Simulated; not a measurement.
Defect migration in hcp Ru: Ti-vacancy pair (Ti on one host Ru site, one Ru site vacant), neutral cell. The step: direct exchange of Ti with the vacancy (Ti-vacancy distance between ideal sites 2.66 Å throughout); the atom moves 2.43 Å along (-0.63, -0.32, 0.45) of the unit cell; the moving atom starts with neighbours 2 Ru at 2.64, 2 Ru at 2.69, 2 Ru at 2.73, 3 Ru at 2.76, 2 Ru at 2.76 Å and ends with 2 Ru at 2.64, 2 Ru at 2.69, 2 Ru at 2.73, 3 Ru at 2.76, 2 Ru at 2.76 Å. A PBE band (plane-wave PAW, a 2×2×2 k-point mesh shifted by half a step along c, 36 host sites, 44 SCF runs with any check of the saddle's order, static, no finite-size correction) gives a forward barrier of 0.85 eV. The program found a first-order saddle point. Forms of the defect that were not tried may lie lower.

Single points at the band's start and saddle point can refine it. Rough cost of one point, in units of the band's mean SCF on the same machine:

```json
[
 {"Level": "PBE, a 4×4×4 k-point mesh shifted by half a step along c", "Cost of one point": "about 6"},
 {"Level": "r2SCAN at 500 eV, a 2×2×2 k-point mesh shifted by half a step along c", "Cost of one point": "about 2"}
]
```

Q: Which of these move the barrier by more than 0.1 eV, and how far does each move it?

A: PBE, a 4×4×4 k-point mesh shifted by half a step along c: -0.14 eV; r2SCAN at 500 eV, a 2×2×2 k-point mesh shifted by half a step along c: -0.02 eV. Each functional is compared with PBE at the same k-points.

The program is a quantum-chemistry and plane-wave code.
